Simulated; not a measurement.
**C on the (100) surface of silicon (2x1 dimers with OH on every atom; a constructed slab, bottom: dihydride, held), one in a cell of 60 Å², started at the site 'top H'**

Calculation: PBE (plane waves to 420 eV, PAW).

Model: 49-atom slab, 12.6 Å thick at the start with caps and adatoms under the adsorbate (thin: gaps and levels are the slab's own), 3x3x1 mesh, Fermi-Dirac 0.01 eV, dipole correction, 24 atoms held, the rest relaxed; symmetry of the start imposed; spin-polarised, ending with about 2.0 μB a cell; orders that need a larger cell were not tried, no spin-orbit, no U, no dispersion correction. At the end it is bonded to O. In PBE it is, or lies within 0.03 eV of, the lowest of the starts that converged.

- energy of the end state, in which the adsorbate ended below the top plane of the host, against an atom of graphite = 6.43 eV
- change of the step from the bottom to the top vacuum level, against the clean slab = 0.12 eV
- energy released by relaxation = 2.61 eV
- height of the binding atom over the mean of the host atoms within 0.3 Å of the top one = -0.791 Å
- magnetic moment of the cell = 2.00 μB
- largest move of a host atom = 0.31 Å
- caution = the clean host was not checked against rearrangement in a larger or rattled cell
- note = in the relaxation the adsorbate left its starting site by 2.3 Å
- cost = around 110 core-minutes (rough)

A negative adsorption energy means that the adsorbate is more stable on the surface than in its reference.
